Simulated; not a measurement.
SnF₄ (I4/mmm), PBEsol+D3BJ, rigid bands: N_c = 1.22e19 cm⁻³ at 300 K and an electron conductivity mass of 0.700 mₑ along z (a = (-2.04, 2.04, 3.95) Å; b = (2.04, -2.04, 3.95) Å; c = (2.04, 2.04, -3.95) Å).

**Question.** For 1e16 electrons per cm³ at 300 K, place the Fermi level, estimate the Seebeck coefficient of a parabolic band with constant τ, and give mobility and conductivity for τ = 5 fs.

**Answer.** The level lies k_BT ln(N_c/n) = 0.184 eV below the conduction-band minimum. S ≈ −(k_B/e)[ln(N_c/n) + 5/2] = -828 μV/K, against -823 μV/K from the full bands (mean over directions). μ = eτ/m = 12.6 cm²/(V·s) and σ = neμ = 0.0201 S/cm. τ is assumed, not computed.

Band transport and this doping are assumed; polarons and phonon drag are left out. Spin-orbit coupling is left out. Geometry: cell and atoms relaxed with PBEsol+D3(BJ).

Formula and space group known from diffraction (Crystallography Open Database), not checked to be the room-temperature form: SnF4 (I4/mmm). PBEsol with a dispersion correction tends to overbind, so the cell can be several per cent short, in bad cases over ten.
